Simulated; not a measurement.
**AuZn: energy against volume**

AuZn (CsCl type, Pm-3m, 16.182 Å³/atom and stress up to 0.01 GPa in the relaxed cell, cube axes along x, y and z) under an equal strain ε along all three axes. PBE in a plane-wave DFT program (PAW, default set), 420 eV, 18×18×18 Γ-centred mesh, Fermi-Dirac smearing 0.10 eV; ions are relaxed, or left where forces stay under 0.02 eV/Å, within the symmetry of each cell.

Here V stands for volume and E for E less E0.

| volume (Å³/atom) | E less E0 (meV/atom) | pressure (GPa) |
|---|---|---|
| 15.2301 | 23.12 | 8.36 |
| 15.4644 | 12.66 | 6.00 |
| 15.7011 | 5.47 | 3.82 |
| 15.9402 | 1.31 | 1.82 |
| 16.1817 | 0.00 | 0.00 |
| 16.4256 | 1.35 | -1.68 |
| 16.6720 | 5.18 | -3.21 |
| 16.9208 | 11.33 | -4.61 |
| 17.1721 | 19.63 | -5.87 |
| 17.6822 | ? | ? |

Taking the third-order Birch-Murnaghan form, a cubic in V^(-2/3) for E over the 9 complete rows: With u = V^(-2/3) - 0.156, the rows have u = 0.006754, 0.005106, 0.003483, 0.001884, 0.000309, -0.001242, -0.002771, -0.004277, -0.005760. Least squares gives E = 0.062 - 367.65·u + 541563·u² + 2709745·u³. Residuals (row less fit): 0.002, -0.005, 0.004, 0.000, 0.000, 0.001, -0.001, 0.001, 0.000; standard error 0.003 (degrees of freedom: 5). Its minimum lies at u = 0.000339, so V0 = (0.156339)^(-3/2) = 16.18. There d²E/du² = 1089000 and d³E/du³ = 1.626e7, so B0 = (4/9) × 16.18^(-7/3) × 1089000 × 0.160218 = 117 GPa (the last factor turns the table's units into GPa), and B0' = 4 + (2/3) × 0.156339 × (1.626e7)/1089000 = 5.6. The departure of B0' from 4 rests on the cubic coefficient.

Question: Estimate the missing E (V = 17.6822); what did the run itself give?

Answer: u = -0.008664, so E = 0.062 - 367.65 × (-0.008664) + 541563 × (-0.008664)² + 2709745 × (-0.008664)³ = 42.137 meV/atom. The calculation gives 42.09 meV/atom, 0.047 meV/atom below the prediction (0.1 % of the range of E in the table). The row lies outside the fitted rows, so this is an extrapolation. The scatter of the fitted rows lies at the last printed digit.

In a metal these values are sensitive to mesh and smearing; energies are taken to zero smearing, stresses follow the free energy. Spin-orbit coupling is left out, which can shift these values for the heavy elements here. Other structures, which can take over under pressure, weren't tried. The same form fitted to the pressure column gives B0' = 5.6; series where the two differ by over 0.4 aren't shown. Rows are the converged runs of the series near zero and its far end, less any whose ions stayed unrelaxed beside relaxed ones; series whose fitted rows scatter by over a few per cent of the range, as at a crossing or softening among them, aren't shown in this form.
